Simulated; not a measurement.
The parent structure is Ba in the bcc (W type) structure (space group Im-3m, No. 229; a = 5.020 Å).

(Cell as relaxed with PBE.)

Levels (PAW): PBE (420 eV, no SOC); r2SCAN (500 eV, scalar-relativistic without spin-orbit coupling).

Each level relaxes its own structure.

| base | PBE | r2SCAN |
|---|---|---|
| volume per atom | 63.25 Å³ | 65.11 Å³ |
| lattice parameter a | 9.486 bohr | 9.579 bohr |
| band gap | zero | zero |

Modification: Ca replaces 50.0 % of the Ba, ordered in a cell of 4 atoms (starting symmetry Imma) and fully relaxed.

| quantity | PBE | r2SCAN |
|---|---|---|
| mixing energy (to 0.01 eV only: unlike meshes or grids) | +0.03 eV/atom | ? |
| volume per atom | 52.42 Å³ | ? |

Q: What does r2SCAN give?

A: 
- mixing energy (to 0.01 eV only: unlike meshes or grids), r2SCAN: +0.04 eV/atom
- volume per atom, r2SCAN: 54.30 Å³

PBE's mixing energy lies 0.01 eV/atom below r2SCAN's; PBE's volume per atom lies 1.88 Å³ below r2SCAN's (3.5 %). Neither level is exact; r2SCAN is the comparison here, not a measurement.

These are small ordered cells, not random alloys; other orderings at the same x differ. No phonon test of stability was made. This is not the structure that Ca has at room temperature and ambient pressure.
